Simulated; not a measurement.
System: interstitial H in Be2C (Fm-3m) (charge state +1). The step: H moves alone to another site; the atom moves 1.51 Å along (0.25, 0.00, 0.25) of the unit cell; the moving atom starts with neighbours 4 Be at 1.67; C at 1.12 Å and ends with 4 Be at 1.67; C at 1.12 Å. DFT values are from the program (plane-wave PAW, 420 eV unless said) in a cell of 96 host sites, spin-restricted, static, with no finite-size correction. The charge state is imposed; whether it is stable for some Fermi level was not computed. Sites that were not tried may lie lower. For the PBE band: the program found a first-order saddle point.

```json
[
 {"Level": "PBE, a 2×2×2 k-point mesh shifted by half a step, band relaxed", "Forward barrier (eV)": "0.32", "Cost of the band or of the saddle's single point": "around 90 core-minutes (rough)"},
 {"Level": "r2SCAN at 500 eV, a 2×2×2 k-point mesh shifted by half a step, same geometries", "Forward barrier (eV)": "[?]", "Cost of the band or of the saddle's single point": "around 2.6 core-minutes (rough)"}
]
```

Question: Fill in the missing entries.

Answer: 
- r2SCAN at 500 eV, a 2×2×2 k-point mesh shifted by half a step, same geometries, Forward barrier (eV): 0.29

The program is a code for electronic structure.
